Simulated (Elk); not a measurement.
# Short convergence ladders for TiAl (P4mm, 2 atoms in the cell)

```
TiAl
1.0
    3.16316     0.00000     0.00000
    0.00000     3.16316     0.00000
    0.00000     0.00000     3.16316
Ti Al
1 1
Cartesian
  0.00000   0.00000   0.05000
  1.58158   1.58158   1.58158
```

Base method: PBEsol, all-electron FP-LAPW, Elk's shipped species files, default APW+lo basis (Elk).

Base settings: xctype = 22; swidth = 0.00367493 Ha; ngridk = 4 4 4; maxscl = 100.

**The setting gmaxvr**

The mesh stays at the base's, so the ladder's end is converged at best in this setting alone.

Only quantities that move along the ladder and can be compared are tabulated.

| gmaxvr | free energy less the last step's (meV/atom) |
|---|---|
| 8 1/bohr | -0.91 |
| 10 1/bohr | -0.81 |
| 12 1/bohr | -0.75 |
| 14 1/bohr | -0.61 |
| 16 1/bohr | -0.38 |
| 20 1/bohr | -0.18 |
| 24 1/bohr | 0.00 |

State of the free energy at the end of the ladder: still drifting one way, by 0.38 meV/atom over the last two steps, so the last step is no safe reference.

**The setting lmaxo**

The mesh stays at the base's, so the ladder's end is converged at best in this setting alone.

Only quantities that move along the ladder and can be compared are tabulated.

| lmaxo | free energy less the last step's (meV/atom) |
|---|---|
| 3 | -14.97 |
| 4 | -1.78 |
| 5 | -0.01 |
| 7 | -0.26 |
| 8 | 0.00 |

Coarsest lmaxo that holds the free energy within 1 meV/atom of the last step, with all finer ones: 5; the step before is off by 1.8 meV/atom.

On the base run: the starting cell comes from a database of computed structures (which also holds hypothetical and non-ambient phases and stackings), without a prior relaxation at this level. Its lattice was rescaled by up to half a per cent. One atom was moved a little off its site on purpose. Spin polarisation is off. Values depend on the basis (sphere radii, cutoffs, local orbitals), which need not be converged. Without a gap this mesh is coarse (it stands for a supercell whose shortest vector is 13 Å).
